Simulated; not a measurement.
Where the default PAW files enter, the runs use the earlier of the program's two default sets.

## Evanescent states of LiF (Fm-3m, rock salt, 2 atoms a cell, 8.5 Å³ an atom, -5 GPa at this level) along the normal of (001)

These are r2SCAN (plane waves, PAW) values and carry that method's errors.

The gap is the functional's own. No spin-orbit coupling.

Energies count from the valence-band top; κ is the least over a 10×10 mesh across the current.

```json
[
 {"E (eV)": "0.21", "κ (1/Å)": "0.280", "where": "Γ"},
 {"E (eV)": "0.65", "κ (1/Å)": "0.469", "where": "off Γ"},
 {"E (eV)": "1.07", "κ (1/Å)": "0.547", "where": "off Γ"},
 {"E (eV)": "1.50", "κ (1/Å)": "0.603", "where": "off Γ"},
 {"E (eV)": "1.94", "κ (1/Å)": "0.646", "where": "off Γ"},
 {"E (eV)": "2.37", "κ (1/Å)": "[?]", "where": "off Γ"},
 {"E (eV)": "2.79", "κ (1/Å)": "[?]", "where": "off Γ"},
 {"E (eV)": "3.23", "κ (1/Å)": "[?]", "where": "off Γ"},
 {"E (eV)": "3.65", "κ (1/Å)": "[?]", "where": "off Γ"},
 {"E (eV)": "4.08", "κ (1/Å)": "[?]", "where": "off Γ"},
 {"E (eV)": "4.51", "κ (1/Å)": "[?]", "where": "off Γ"},
 {"E (eV)": "4.95", "κ (1/Å)": "[?]", "where": "off Γ"},
 {"E (eV)": "5.38", "κ (1/Å)": "[?]", "where": "off Γ"},
 {"E (eV)": "5.80", "κ (1/Å)": "[?]", "where": "off Γ"},
 {"E (eV)": "6.24", "κ (1/Å)": "[?]", "where": "off Γ"},
 {"E (eV)": "6.67", "κ (1/Å)": "[?]", "where": "off Γ"},
 {"E (eV)": "7.09", "κ (1/Å)": "[?]", "where": "Γ"},
 {"E (eV)": "7.53", "κ (1/Å)": "[?]", "where": "Γ"},
 {"E (eV)": "7.96", "κ (1/Å)": "0.596", "where": "Γ"},
 {"E (eV)": "8.38", "κ (1/Å)": "0.522", "where": "Γ"},
 {"E (eV)": "8.81", "κ (1/Å)": "0.432", "where": "Γ"},
 {"E (eV)": "9.24", "κ (1/Å)": "0.312", "where": "Γ"},
 {"E (eV)": "9.68", "κ (1/Å)": "0.065", "where": "Γ"}
]
```

Task: What belongs in the gaps?

Result: 
- 2.37, κ (1/Å): 0.678
- 2.79, κ (1/Å): 0.704
- 3.23, κ (1/Å): 0.723
- 3.65, κ (1/Å): 0.737
- 4.08, κ (1/Å): 0.748
- 4.51, κ (1/Å): 0.754
- 4.95, κ (1/Å): 0.757
- 5.38, κ (1/Å): 0.757
- 5.80, κ (1/Å): 0.753
- 6.24, κ (1/Å): 0.747
- 6.67, κ (1/Å): 0.737
- 7.09, κ (1/Å): 0.714
- 7.53, κ (1/Å): 0.659
